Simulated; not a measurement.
What pressure 0.9 GPa does to HgSe

Consider HgSe in the zinc blende structure (space group F-43m, No. 216; a = 6.133 Å).

Modification: cell and atoms relaxed at a pressure of 0.9 GPa.

Level of theory: PBEsol/PAW, spin-orbit coupling left out. Γ-centred 9×9×9 mesh, Fermi–Dirac width 0.05 eV.

* **Volume per atom**: 28.36 Å³ (base 28.83 Å³)
* **Density**: 8.18 g/cm³ (base 8.05 g/cm³)
* **Lattice parameter a**: 609.9 pm (base 613.3 pm)
* **Enthalpy H = E + PV relative to the base's energy**: +0.16 eV/atom
* **Band gap**: zero (base zero)

Final structure:

```yaml
crystal:
  lattice:
    - [0.00000, 3.04971, 3.04971]
    - [3.04971, 0.00000, 3.04971]
    - [3.04971, 3.04971, 0.00000]
  atoms:
    - { symbol: Hg, position: [0.00000, 0.00000, 0.00000] }
    - { symbol: Se, position: [0.25000, 0.25000, 0.25000] }
```

The mesh was chosen for an insulator and is coarse for the gapless case. With Hg present, leaving out spin-orbit coupling can change the band edges. Load acts through the strain it causes; cell and atoms are relaxed under it. The zinc blende structure was kept throughout, though HgSe is known to turn to the cinnabar structure near this pressure; no other phase was compared and no phonon test of stability was made. The final runs are not spin-polarised. Zinc blende HgSe is known as a zero-gap semimetal with inverted bands, so a zero gap is expected here.
